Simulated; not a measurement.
## What tensor shear ε_yz = +1.05 % does to Te

The reference is Te (space group P3_121, No. 152; a = 4.6235 Å, c = 5.9044 Å; made of chains). Axes: x lies along a and z along c of the hexagonal cell.

One thing is altered: tensor shear ε_yz = +1.05 % (engineering shear γ = 0.0210), atoms relaxed at fixed cell.

Computed with r2SCAN/PAW, spin-orbit coupling left out, earlier PAW set. Settings: 8×8×6 k-points, 0.05 eV Fermi–Dirac smearing.

- Volume per atom: 36.43 Å³ (base 36.44 Å³)
- Space group: C2 (No. 5) (base P3_121 (No. 152))
- Shortest interatomic distance: 2.826 Å (base 2.827 Å)
- Energy relative to the base (free energy F): +1.2 meV/atom
- Pressure (mean of the normal stresses, compression positive): 0.03 GPa (base 0.00 GPa)
- Band gap: 0.48 eV (base 0.54 eV)
- Gap character: indirect, k = (1/4, 3/8, -1/2) in the run's primitive reciprocal basis → D₂
- Smallest direct gap: 0.56 eV (base 0.59 eV)
- Electron mass (principal values): 0.088, 0.11, 0.12 mₑ (off the base's special points) (base 0.088, 0.11, 0.11 mₑ (at H))
- Largest internal atomic displacement: 0.017 Å
- Stress (xx, yy, zz, yz, xz, xy; compression positive): (-0.16, 0.21, 0.03, -0.51, 0.00, 0.00) GPa

Final structure:

```
Te
1.0
    4.62355     0.00000     0.00000
   -2.31177     4.00411     0.04204
    0.00000     0.06200     5.90437
Te
3
Direct
  0.25088   0.00000   0.33333
  0.00249   0.25587   0.66444
  0.74662   0.74413   0.00223
```

Cost of the whole job for the changed cell (relaxation, final SCF and bands): roughly 6 core-minutes.

Spin-orbit coupling, missing from the scalar runs, can matter with Te. The cells carry an imposed strain or load. Masses are band curvatures over ±0.01 Å⁻¹ around the edge. Stability against distortions was not tested. No dispersion term is included, though the crystal is made of layers, chains or molecules, so its spacings can come out too wide. Labels are those of the standard path for the cell's own space group.
